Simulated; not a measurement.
The parent structure is GaN in the zinc blende structure (space group F-43m, No. 216; a = 4.549 Å). Axes: x, y, z lie along the cube axes.

Now apply this change: the cell is stretched by 0.53 % along x with no lateral relaxation, atoms relaxed at fixed cell.

Levels (PAW): PBE (420 eV, scalar-relativistic without spin-orbit coupling); PBE+SOC (420 eV, spin-orbit coupling included).

The geometry is relaxed with PBE.

| Item | Value |
|---|---|
| PBE electron mass | 0.14 mₑ (at Γ) |
| PBE width of the top valence band | 3.49 eV |
| PBE band gap | 1.50 eV |

Problem. Predict the electron mass, width of the top valence band and band gap from PBE+SOC.

Solution. The electron mass remains 0.14 mₑ (at Γ); the width of the top valence band drops by 0.03 eV to 3.46 eV; the band gap stays essentially unchanged (1.50 eV against 1.49 eV).

Single points use the geometry relaxed with PBE. Differences between runs with and without spin-orbit coupling are approximate. The cells carry an imposed strain or load. Masses are band curvatures over ±0.01 Å⁻¹ around the edge. Whether these cells are dynamically stable was not tested. This is not the structure that GaN has at room temperature and ambient pressure.
